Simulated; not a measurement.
Ru vacancy in hcp Ru

These are PBE, PAW (plane waves to 420 eV) values and carry that method's errors. Details: 48-site cell; 4×4×4 shifted k-points; start: the Ru site; not converged in cell size; the relaxation kept the symmetry of the starting site; flagged in the runs: a host that isn't quite at rest in this cell.

Neighbours after relaxation, in Å: of the emptied site: Ru 2.63, Ru 2.63, Ru 2.63, Ru 2.63, Ru 2.63, Ru 2.63, Ru 2.71, Ru 2.71 (the shell may go on).

Formation energies E_f are those of the neutral cell. Chemical conditions: host crystal and elements as references (Δμ(Ru) = 0.00 eV; only phases computed here count, gases as isolated molecules at 0 K). Reference phases: Ru: hcp Ru.

| charge | moment (μB) | largest move off a lattice site (Å) | E_f, host crystal and elements as references (eV) |
|---|---|---|---|
| 0 | not spin-polarised | 0.04 | 2.78 |

Flagged in the runs: a host that isn't quite at rest in this cell.

All states together cost about 23 core-minutes (a rough figure).
